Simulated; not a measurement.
Consider this model of amorphous alumina (Al₄₂O₆₃).

```xyz
105
Lattice="10.3654 0.0000 0.0000 0.0000 10.3654 0.0000 0.0000 0.0000 10.3654" Properties=species:S:1:pos:R:3 pbc="T T T"
Al     6.4059     0.1883     2.9151
Al     5.8270     8.1484     9.5276
Al     6.4786     3.4660     2.7686
Al     9.5420     3.5807     3.9682
Al     8.7441     4.8703     6.3229
Al     3.2437     5.5106     9.5148
Al     1.3186     1.4777     2.7409
Al     0.7955     1.5363     5.7948
Al     1.9484     3.3994     7.7974
Al     2.3984     8.6024     8.7336
Al     1.6661     4.2614     1.8518
Al     1.7318     5.1679     5.2123
Al     5.5451     6.1563     1.2570
Al     5.6454     1.7630     5.4649
Al     4.1712     1.9638     1.7016
Al     8.2841    10.2786     9.8154
Al     9.1296     0.0188     1.8347
Al     3.2902     0.4443     7.2615
Al     1.4022     8.5513     5.5800
Al     3.8309     4.8501     3.4497
Al     8.1536     7.8277     7.4016
Al     3.1186     0.0227     4.4414
Al    10.2567     6.4397     3.3718
Al     0.7266     6.4761     7.5286
Al     9.8388     4.0562     9.1832
Al     8.6682     8.4730     4.2285
Al     5.9126     8.5789     5.5701
Al     4.0102     9.8851     0.6431
Al     5.2822     4.8780     5.7390
Al     0.5425     6.5862     0.2999
Al     3.6165     7.0821     6.6939
Al     0.0494    10.0622     8.1503
Al     1.3107     1.4581    10.1062
Al     6.3088     0.2767     7.9998
Al     7.2130     2.5489    10.2943
Al     4.1647     7.9717     3.4301
Al     4.8797     2.9961     8.1597
Al     6.2641     5.4656     8.1992
Al     1.4955     8.7589     1.6016
Al     8.6049     4.6838     1.4857
Al     8.1174     7.5194     1.3218
Al     8.3997     2.1308     7.0420
O      6.5365     9.7756     9.5970
O      3.0089     1.1958     3.1499
O      0.8819     2.9198     9.1122
O      8.1540     9.9741     3.3097
O      4.2577     0.6082     5.6427
O      7.6337     1.4831     8.8019
O      8.7541     9.2917     8.2566
O      8.5067     7.1486     3.0497
O      6.2255     3.7974     8.9807
O      5.8132     2.7575     1.1831
O      5.1895     3.1788     6.4195
O      1.0781     2.5367     1.3669
O      4.7252     5.7902     7.3301
O      3.3908     3.8557     8.7203
O      6.9748     5.2540     6.4578
O      3.0360     1.0680     0.4413
O      3.2502     8.8338     1.8669
O      2.7740     8.6627     4.2804
O      5.1783     0.3451     1.6502
O      8.8212     9.0178     0.7693
O      1.8874     6.8181     5.9391
O      9.0801     6.2459     0.6110
O      1.9620     5.2238     3.4207
O      6.0954     1.7689     3.7350
O     10.0428     5.1984     4.7822
O      2.5494     6.7416     8.3612
O      9.9105     1.0693     6.9436
O      0.5064     2.2959     4.1524
O      4.6919     1.2094     8.2229
O     10.1502     0.4891     9.7988
O      0.5577    10.2899     2.1954
O      9.3207     6.4982     6.9978
O      1.5101     0.0180     5.3224
O      1.1629     4.6268     6.8422
O      4.7575     7.2531     5.2271
O      5.5597     9.2026     3.8519
O      1.3209     8.2595    10.2131
O     10.3567     8.0661     4.5332
O      2.0285     5.3983     0.4980
O      4.3956     6.3999     2.6000
O      5.5446     4.3782     3.9759
O      1.9400     0.1401     8.5593
O      3.2020     8.8908     7.0410
O      7.6770     8.2503     5.6512
O      5.8650     9.0854     7.2367
O     10.2262     4.7347     2.3436
O      2.2500     2.0456     6.7289
O      8.6776     3.1631     5.4845
O      8.2403     3.3813     2.8101
O      0.2385     5.6814     9.0988
O      7.9771     1.0685     0.9994
O      0.7111     7.2772     2.0366
O      6.9914     7.0513     8.6032
O      4.8537     6.0498     9.9987
O      4.0867     8.7880     9.6199
O      8.8843     3.7627     7.7722
O      6.9737     1.1179     6.4482
O      6.3793     7.6984     0.9272
O      6.8461     5.0910     1.7111
O      3.4478     3.6112     2.1559
O      0.7388     8.4821     7.4338
O      3.4897     4.8082     5.2363
O      8.6793     3.6104     0.0771
```

Calculation: PBE, scalar-relativistic without spin-orbit coupling (plane waves to 420 eV, PAW).

The cell was made by melting and quenching with the CHGNet potential and then relaxed with DFT. O atoms were pushed apart under 1.9 Å during the dynamics, to hinder bonds among them. The hot cell started wider than the set density and was brought back towards it in steps. It is the lowest in DFT energy of 2 quenches. It is a model cell: composition and starting density were chosen by hand, and all elements were melted together. No dispersion term was used. Its density started from a set value of 3.19 and ended at 3.19 g/cm³. The simulated quench (nominally 110 K/ps over its main leg) is rapid and tends to freeze in more defects than a deposited or slowly cooled glass has. One small periodic cell is one sample of the glass; other quenches scatter about these values. The volume was free in the relaxation, at fixed shape. Stress components on the final sampling reach 2.0 GPa.

Bonds are counted up to Al-Al 2.66 Å, Al-O 2.22 Å, O-O 1.58 Å. Two cations that share two anions don't count as bonded, nor two that share one unless they lie closer than Al-Al 2.59 Å.

Give the coordination numbers, mean bond lengths and angles.


| Property | Result |
|---|---|
| Mean coordination of Al by anions | 4.62 (19 with 4, 20 with 5, 3 with 6) |
| Mean coordination of O | 3.08 (2 with 2, 54 with 3, 7 with 4) |
| Mean Al-O bond | 1.856 Å (spread 0.083 Å, 194 counted) |
| Bond angle at Al | mean 107.3°, spread 23.6° |
| Bond angle at O | mean 115.7°, spread 16.8° |

List the pairs of like atoms that count as bonded by the rules above.

There are none by these rules.
